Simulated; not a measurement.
Base system: WS₂ in the 2H-MoS2 type structure (space group P6_3/mmc, No. 194; a = 3.154 Å, c = 12.137 Å; layered, stacked along the Cartesian z axis).

(Cell as relaxed with PBE-D3(BJ).)

Levels (PAW): PBE-D3(BJ) (420 eV, without spin-orbit coupling); PBEsol-D3(BJ) (420 eV, scalar-relativistic without spin-orbit coupling).

Each level relaxes its own structure.

| base | PBE-D3(BJ) | PBEsol-D3(BJ) |
|---|---|---|
| volume per atom | 17.43 Å³ | 16.49 Å³ |
| lattice parameter a | 3.154 Å | 3.115 Å |
| band gap | 0.88 eV | 0.65 eV |

One thing is altered: every S is replaced by Mo; the structure is relaxed again.

```csv
quantity,PBE-D3(BJ),PBEsol-D3(BJ)
lattice parameter a,2.742 Å,…
c/a ratio,5.308,…
```

Task: Given the PBE-D3(BJ) results, estimate those of PBEsol-D3(BJ).

Result: 
- lattice parameter a, PBEsol-D3(BJ): 2.719 Å
- c/a ratio, PBEsol-D3(BJ): 5.287

PBE-D3(BJ)'s lattice parameter a lies 0.0238 Å above PBEsol-D3(BJ)'s (0.9 %); PBE-D3(BJ)'s c/a ratio lies 0.0220 above PBEsol-D3(BJ)'s. Neither level is exact; PBEsol-D3(BJ) is the comparison here, not a measurement.

With W present, leaving out spin-orbit coupling can change the band edges. No phonon test of stability was made. As relaxed here, Mo2W is a hypothetical phase, not in the database extracts checked. The final runs are not spin-polarised. Mo2W changed shape or symmetry markedly on relaxing and may have left the parent's structure type. The program warned that a D3 coordination switch lies within reach, so dispersion energies are less smooth here.
